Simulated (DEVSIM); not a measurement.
Simulated with DEVSIM: 1D Poisson equation in equilibrium, Boltzmann statistics, complete ionisation; no quantum confinement or tunnelling. Metal contacts follow the ideal Schottky-Mott rule: no Fermi-level pinning, no interface dipoles.

System: Mo/ZrO2/n-Ge capacitor, at 300 K.

```csv
layer (left to right),material,thickness (nm),Nd (cm⁻³)
1,ZrO2,2.30,-
2,Ge,460,1.7e18
```

Metal gate on the left, work function 4.6 eV. Fixed charge at the semiconductor interface 4.7e10 cm⁻² (in units of +e); no interface traps.

This is a model device: material constants are rounded textbook-type values typed into the input, and sizes, dopings and lifetimes were drawn at random. Values at 300 K.

| parameter | ZrO2 | Ge |
|---|---|---|
| gap (eV) | 5.7 | 0.664 |
| affinity (eV) | 2.6 | 4 |
| permittivity | 25 | 16 |
| Nc (cm⁻³) | - | 1.04e19 |
| Nv (cm⁻³) | - | 6e18 |

One input was changed, with this effect: flat-band voltage little changed (0.55 V); capacitance of the dielectric stack 9.62 → 17.0 μF/cm²; minimum of the low-frequency capacitance 0.619 → 0.643 μF/cm².

### Question
Which change was it?
A. gate work function 4.6 → 4.3 eV
B. fixed charge 4.7e+10 → 6.647e+12 cm^-2
C. substrate doping 1.7e+18 → 1.7e+17 cm^-3
D. ZrO2 thickness 0.0023 → 0.0013 μm
E. interface trap density 0 → 2e+12 cm^-2 eV^-1

### Answer
D, ZrO2 thickness 0.0023 → 0.0013 μm
